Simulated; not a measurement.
We consider cubic perovskite CsCaCl₃, described by Hartree–Fock (plane waves, PAW).

Run with plane-wave cutoff 460 eV, 4×4×4 k mesh, Fermi–Dirac smearing 0.01 eV, scalar-relativistic PAW data made under PBE.

Results at a series of volumes:

| V (Å³/atom) | E − E_lowest (meV/atom) |
|---|---|
| 33.613 | 6.64 |
| 34.498 | 1.51 |
| 35.159 | 0.00 |
| 36.267 | 1.36 |
| 37.151 | 5.48 |

Q: Estimate the bulk modulus and its pressure derivative from these points.

A: V0 = 35.383 Å³/atom, B0 = 22.1 GPa, B′ = 4.6 (fit to the energies at full precision).

Measured, for comparison: equilibrium volume per atom 31.42 Å³/atom (temperature not stated, not corrected to a static lattice, from a published cell, temperature and pressure not stated; as tabulated in Moreira and Dias (2007), arXiv:cond-mat/0703451). Computed less measured: equilibrium volume per atom +12.6 %. For the largest miss, another phase or state or a fault of the measured value is possible beside the level's own.

Note: the cell is over a tenth larger than the published one (another phase or state, or a fault of the published cell, is possible); the relaxation could not lower the start's symmetry, so the cell can be a saddle point above a distorted one.

Spin–orbit coupling is not included.

Static lattice: no zero-point or thermal effects.

It cost around 30 core-minutes (rough) of CPU time.
